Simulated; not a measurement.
Base system: ZrO2 (space group P4_2/nmc, No. 137; a = 3.584 Å, c = 5.177 Å). Axes: x, y, z lie along a, b, c of the conventional cell.

Now apply this change: a pure shear with ε_xz = ε_zx = -0.0076; the atoms relax in the strained cell.

Levels (PAW): PBEsol (420 eV, without spin-orbit coupling); r2SCAN (500 eV, no spin-orbit coupling); HSE06 (420 eV, without spin-orbit coupling).

At the geometry relaxed with PBEsol, these levels gave the following band gaps, in shuffled order: (a) 4.00 eV, (b) 5.73 eV, (c) 4.61 eV.

Match each gap to its level.

(a) PBEsol; (b) HSE06; (c) r2SCAN.

Single points use the geometry relaxed with PBEsol. HSE06 gaps are upper bounds (no full band path). Stability against distortions was not tested. This is not the structure that ZrO2 has at room temperature and ambient pressure.
